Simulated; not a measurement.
```xyz
16
Lattice="4.0499 0.0000 0.0000 -2.0249 3.5073 0.0000 0.0000 0.0000 26.5405" Properties=species:S:1:pos:R:3 pbc="T T T"
Zn     0.0000     0.0000     0.0045
Se     0.0000     0.0000     2.4921
Zn     0.0000     4.6764     3.3230
Se     0.0000     4.6764     5.8044
Zn     0.0000     2.3382     6.6336
Se     0.0000     2.3382     9.1155
Zn     0.0000     0.0000     9.9515
Se     0.0000     0.0000    12.4390
Zn     0.0000     2.3382    13.2696
Se     0.0000     2.3382    15.7507
Zn     0.0000     4.6764    16.5862
Se     0.0000     4.6764    19.0734
Zn     0.0000     2.3382    19.9106
Se     0.0000     2.3382    22.3974
Zn     0.0000     4.6764    23.2279
Se     0.0000     4.6764    25.7091
```

All values below come from PBE (plane waves to 420 eV, PAW). No spin–orbit coupling; PBE gaps are too small against experiment. Its k-point mesh 9×9×2, Fermi–Dirac width 0.01 eV.

Q: Which polytype is this, and how does it compare with the cubic form?

A: ZnSe 8H (hcchchhc), stacking ACBABCBC, hexagonality 50 %, space group P3m1 (a stacking that need not occur in nature); +2.3 meV/atom against 3C, layer spacing over a = 0.8192 (ideal 0.8165).
